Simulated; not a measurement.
Cubic perovskite CsPbBr3 (cubic high-temperature phase) was calculated with PBE0 (plane waves, PAW).

Input file:

Input:
```yaml
crystal:
  lattice:
    - [5.8690107496, 0.0, 0.0]
    - [0.0, 5.8690107496, 0.0]
    - [0.0, 0.0, 5.8690107496]
  atoms:
    - { symbol: Cs, position: [0.0, 0.0, 0.0] }
    - { symbol: Pb, position: [0.5, 0.5, 0.5] }
    - { symbol: Br, position: [0.5, 0.0, 0.5] }
    - { symbol: Br, position: [0.0, 0.5, 0.5] }
    - { symbol: Br, position: [0.5, 0.5, 0.0] }
basis:
  ecutwfc: 460
  ecutrho_ratio: 4
  xc_grid: 2
kpoints:
  mp_grid: { grid: [4, 4, 4] }
hamiltonian:
  xc: pbe0
  dispersion: none
  pseudopotentials: { kind: paw }
scf:
  occupations: { method: fermi_dirac, width: 0.01 }
  convergence: { dr2_threshold: 0.0000000005 }
output:
  forces: true
  stress: true
  eigenvalues: true
```

How many irreducible k-points, plane waves at Γ does the program set up, and what pressure does the run end with?

10 irreducible k-points, 4553 plane waves at Γ; P = 1.15 GPa, so the cell is compressed and would expand at this level.

Output (set-up and result lines):

```
WARN output.stress: scf.exx.energy_threshold = 1e-6 eV is looser than the 5e-8 eV advised for a stress under a hybrid functional (1e-8 eV for each atom of the …
Crystal: 5 atoms, lattice volume = 202.160 Å³
Basis set: ecut = 460 eV, 4553 PW (Γ), exchange–correlation on 90×90×90 points (8 copies of the dense FFT grid, shifted against one another)
Bands: 27, of which v1, the nominal top of the filled ones, is band 22 counted from 1 (21 counted from 0)
Symmetry: 48 space group operations
Space group: Pm-3m (ITA 221), of the structure as read, at distance tolerance 5.9e-5 Å
k-points: 10 of 64
Functional: x = pbe(κ = 0.804, μ = 0.2195149727645171), c = pbe(β = 0.06672455060314922), warm-up for x = 0.75 pbe(κ = 0.804, μ = 0.2195149727645171) + 0.25 exact, c = pbe(β = 0.06672455060314922)
SCF iter   1: F=—  HF=-25933.171099 eV  |F-HF|=—  |Δ(HF+E_count)|=         —  Δρ=8.00e-4  dr2=1.21e-3
SCF iter   2: F=—  HF=-25933.173438 eV  |F-HF|=—  |Δ(HF+E_count)|=   2.34e-3  Δρ=2.97e-4  dr2=1.16e-4
  ...
Crystal: 5 atoms, lattice volume = 202.160 Å³
Initial density: handed on by an earlier stage of this run
Functional: x = 0.75 pbe(κ = 0.804, μ = 0.2195149727645171) + 0.25 exact, c = pbe(β = 0.06672455060314922)
Crystal: 5 atoms, lattice volume = 202.160 Å³
SCF iter   5: F=—  HF=-25943.291044 eV  |F-HF|=—  |Δ(HF+E_count)|=   9.74e-9  Δρ=7.42e-7  dr2=1.58e-9
SCF iter   6: F=-25943.291044 eV  HF=-25943.291044 eV  |F-HF|=1.09e-11  |Δ(HF+E_count)|=  4.66e-10  Δρ=1.63e-7  dr2=6.26e-11
SCF 3 converged in 6 iterations: F = -25943.291044 eV  dr2 = 6.26e-11
Free energy (F): -25943.291044 eV
Internal energy: -25943.291044 eV  (E = F + TS)
E sigma→0 (E₀):  -25943.291044 eV
Fermi energy:    4.527427 eV
--- Forces (eV/Å), atoms counted from 1 ---
  atom   1  Cs    -0.00000000     0.00000000    -0.00000000
  atom   2  Pb     0.00000000     0.00000000     0.00000000
  atom   3  Br     0.00000000     0.00000000     0.00000000
  atom   4  Br     0.00000000     0.00000000    -0.00000000
  atom   5  Br     0.00000000    -0.00000000     0.00000000
--- Stress (GPa, compression-positive) ---
        1.152008       0.000000      -0.000000
        0.000000       1.152008       0.000000
       -0.000000       0.000000       1.152008
  P = ⅓ Tr σ = 1.1520 GPa (11.520 kbar)
```

The cell is one volume of an energy–volume scan, off the minimum.

The PAW data were made under PBE.

Note: this is a single point with the atoms held at the ideal cubic sites, so the structure can be a saddle point above a distorted one.

Cost on a shared machine: about 3 core-minutes (a rough figure).
